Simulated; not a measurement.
An input for HfO2 with Ca and one O vacancy, 48 sites with the vacancy counted. The cell was built from the polar orthorhombic phase, but has sheared in relaxation to a monoclinic-like shape:

Input:
```yaml
crystal:
  lattice:
    - [10.683359129, -0.004921908, -0.861469945]
    - [-0.004712912, 10.439845579, -0.025066547]
    - [-0.415059774, -0.012612731, 5.170402831]
  atoms:
    - { symbol: Ca, position: [0.274259958, 0.366868704, 0.256350344] }
    - { symbol: Hf, position: [0.272892212, 0.849273152, 0.28053143] }
    - { symbol: Hf, position: [0.770956026, 0.355007261, 0.263663512] }
    - { symbol: Hf, position: [0.77072692, 0.850834184, 0.263822968] }
    - { symbol: Hf, position: [0.475642868, 0.392169162, 0.81420539] }
    - { symbol: Hf, position: [0.480828766, 0.894993718, 0.823058491] }
    - { symbol: Hf, position: [0.981971473, 0.397838733, 0.81656031] }
    - { symbol: Hf, position: [0.981653555, 0.895469198, 0.804474817] }
    - { symbol: Hf, position: [0.23682038, 0.094473403, 0.871407255] }
    - { symbol: Hf, position: [0.230424147, 0.602182379, 0.818488783] }
    - { symbol: Hf, position: [0.726490358, 0.102676082, 0.811440287] }
    - { symbol: Hf, position: [0.728832202, 0.600631194, 0.816522166] }
    - { symbol: Hf, position: [0.006135466, 0.138812533, 0.252279897] }
    - { symbol: Hf, position: [0.021305455, 0.64386795, 0.257835526] }
    - { symbol: Hf, position: [0.522614227, 0.147625618, 0.270096087] }
    - { symbol: Hf, position: [0.522212671, 0.644887509, 0.268181363] }
    - { symbol: O, position: [0.39442427, 0.513059246, 0.088954477] }
    - { symbol: O, position: [0.387330238, 0.998145179, 0.11281932] }
    - { symbol: O, position: [0.884615048, 0.50230297, 0.090836916] }
    - { symbol: O, position: [0.884272528, 1.001295307, 0.080731829] }
    - { symbol: O, position: [0.293122892, 0.448532539, 0.648271248] }
    - { symbol: O, position: [0.303657254, 0.970034946, 0.617490991] }
    - { symbol: O, position: [0.803047577, 0.457525608, 0.611259359] }
    - { symbol: O, position: [0.806777868, 0.965017855, 0.598658597] }
    - { symbol: O, position: [0.064791031, 0.048957535, 0.614247855] }
    - { symbol: O, position: [0.046015759, 0.540069874, 0.597145772] }
    - { symbol: O, position: [0.555133519, 0.032012893, 0.606480003] }
    - { symbol: O, position: [0.55112269, 0.535106571, 0.607286436] }
    - { symbol: O, position: [0.138453513, -0.003803248, 0.118154405] }
    - { symbol: O, position: [0.12578562, 0.506060021, 0.06964845] }
    - { symbol: O, position: [0.637406003, -0.007245943, 0.089907387] }
    - { symbol: O, position: [0.639787044, 0.494831097, 0.094464684] }
    - { symbol: O, position: [0.201809341, 0.706887243, 0.474215943] }
    - { symbol: O, position: [0.70470704, 0.210133905, 0.475018217] }
    - { symbol: O, position: [0.704108855, 0.710596427, 0.47773194] }
    - { symbol: O, position: [0.111890638, 0.241380276, 0.023722569] }
    - { symbol: O, position: [0.114091955, 0.760209117, -0.007897261] }
    - { symbol: O, position: [0.616212832, 0.252409542, -0.00289049] }
    - { symbol: O, position: [0.614127929, 0.750766432, -0.007013054] }
    - { symbol: O, position: [0.369794114, 0.233336033, -0.026729557] }
    - { symbol: O, position: [0.362726996, 0.750749936, -0.002926483] }
    - { symbol: O, position: [0.861643787, 0.244894277, -0.006541866] }
    - { symbol: O, position: [0.864127553, 0.746466946, -0.014243691] }
    - { symbol: O, position: [0.453250746, 0.277634667, 0.48700723] }
    - { symbol: O, position: [0.44956546, 0.785076881, 0.486342344] }
    - { symbol: O, position: [0.962610565, 0.28714368, 0.477264479] }
    - { symbol: O, position: [0.954419778, 0.794198558, 0.466499004] }
basis:
  ecutwfc: 500
  ecutrho_ratio: 4
  xc_grid: 4
kpoints:
  mp_grid: { grid: [2, 2, 4] }
hamiltonian:
  xc: r2scan
  dispersion: none
  pseudopotentials: { kind: paw }
scf:
  n_extra_bands: 36
  occupations: { method: fermi_dirac, width: 0.01 }
  convergence: { dr2_threshold: 0.000000001 }
output:
  eigenstates: { kpoints: [[0, 0, 0]], e_range: [-4, 6], localisation: true }
  eigenvalues: true
```

Computed with r2SCAN (plane waves to 500 eV, PAW). No spin–orbit coupling. Its k-point mesh 2×2×4, Fermi–Dirac width 0.01 eV.

Problem. Write the closing report of this run, without the band table and long remarks, to eight decimals at most.

Solution. 
```
SCF converged after 13 iterations
Free energy (F): -255538.493221 eV
Harris-Foulkes:  -255538.493221 eV  (|F-HF|=5.82e-11)
Internal energy: -255538.493221 eV  (E = F + TS)
E sigma→0 (E₀):  -255538.493221 eV
Fermi energy:    14.528503 eV
--- Per-component energies (eV) ---
  E_band       = -1111.200409
  E_kinetic    = 12047.631946
  E_local      = -99230.238094  (includes V_loc(G=0)·N_el)
  E_nonlocal   = -17177.815142
  E_hartree    = 45265.335517
  E_xc         = -6666.417200
  E_vxc        = -7869.766812  (∫ρ·V_xc dr)
  E_paw        = -110093.506152  (= ΣΔE_a)
  E_vpaw       = 20152.880419  (= ΣTr[D̂ρ^β])
  E_aug_tail   = 0.031944  (compensation charges beyond the density's cutoff)
  E_vtau       = 435.405447  (kinetic-family band-sum trace: ∫τ·v_τ [+ j·A + Jᵃ·Aᵃ] dr)
  E_ewald      = -79687.128033
  E_core_change = 3.611994  (= ΣΔE_core)
  E_smearing   = 0.000000  (= −TS)
  E_closure    = 0.000000  (closes the sum)
  Σ components = -255538.493221   (vs F -255538.493221, Δ=0.00e0)
```

Cost: around 11 core-minutes (rough).
